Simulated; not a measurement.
```
Ge
1.0
    4.07294     0.00000     0.00000
   -2.03647     3.52727     0.00000
    0.00000     0.00000    33.28557
Ge
20
Cartesian
  0.00000   0.00000  -0.00438
  0.00000   0.00000   2.51013
  0.00000   2.35151   3.34382
  0.00000   2.35151   5.83469
  0.00000   4.70302   6.66494
  0.00000   4.70302   9.15880
  0.00000   0.00000   9.98992
  0.00000   0.00000  12.48416
  0.00000   2.35151  13.31525
  0.00000   2.35151  15.80963
  0.00000   4.70302  16.64072
  0.00000   4.70302  19.13496
  0.00000   0.00000  19.96608
  0.00000   0.00000  22.45994
  0.00000   2.35151  23.29018
  0.00000   2.35151  25.78106
  0.00000   4.70302  26.61474
  0.00000   4.70302  29.12926
  0.00000   2.35151  29.96165
  0.00000   2.35151  32.44880
```

All values below come from PBE (plane waves to 420 eV, PAW). No spin–orbit coupling; PBE gaps are too small against experiment. Its k-point mesh 12×12×2, Fermi–Dirac width 0.01 eV.

### Question
This stack holds a planar fault. Which, and at what energy?

### Answer
1 × extrinsic fault in 3C of Ge, layers hccccccchc; about 74 mJ/m² each.
